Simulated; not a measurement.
Start from NaOH (space group P2_1/m, No. 11; layered, stacked along the Cartesian z axis).

```
CELL_PARAMETERS angstrom
      3.40455     0.00000     0.00000
      0.00000     3.37085     0.00000
     -1.68728     0.00000     5.44201
ATOMIC_POSITIONS crystal
  Na 0.66059 0.25000 0.81883
  Na 0.33941 0.75000 0.18117
  H  0.96159 0.25000 0.42060
  H  0.03841 0.75000 0.57940
  O  0.13150 0.75000 0.75840
  O  0.86850 0.25000 0.24160
```

Cartesian axes are those of the cell as printed.

Perturbation: compressive biaxial strain of 2.12 % in the plane normal to [001], as in epitaxy on a mismatched substrate; the out-of-plane cell vector and the atoms relax.

Levels (PAW): PBEsol (420 eV, without spin-orbit coupling); HSE06 (420 eV, no spin-orbit coupling).

The geometry is relaxed with PBEsol.

| Item | Value |
|---|---|
| PBEsol lowest conduction level above the VBM at special points | Γ 3.04 eV; B 4.23 eV; A 6.25 eV |

With HSE06 at the same geometry, the lowest conduction level above the VBM at special points goes from Γ 3.04 eV; B 4.23 eV; A 6.25 eV to Γ 4.90 eV; B 6.16 eV; A 8.32 eV.

Single points use the geometry relaxed with PBEsol. The levels and masses belong to the bands next to the band gap. Whether these cells are dynamically stable was not tested. No dispersion term is included in the PBEsol runs.
